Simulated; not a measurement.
**Cd: biaxial strain +0.62 %, plane normal [001], relaxed out of plane**

Start from Cd in the hcp (Mg type) structure (space group P6_3/mmc, No. 194; a = 3.029 Å, c = 5.759 Å; relaxed with 0.1 eV smearing). Axes: x lies along a and z along c of the hexagonal cell.

The change: tensile biaxial strain of 0.62 % in the plane normal to [001], as in epitaxy on a mismatched substrate; the out-of-plane cell vector and the atoms relax.

Computed with PBE, no spin-orbit coupling. k-mesh 22×22×10 (Γ-centred); smearing 0.1 eV (Fermi–Dirac).

The volume per atom increases by 0.057 Å³ (22.89 Å³ → 22.94 Å³) and the space group stays P6_3/mmc (No. 194). The band gap is still zero and the out-of-plane strain comes out as -0.98 %. The mean in-plane stress (compression positive) is -0.4 GPa.

Stability against distortions was not tested.
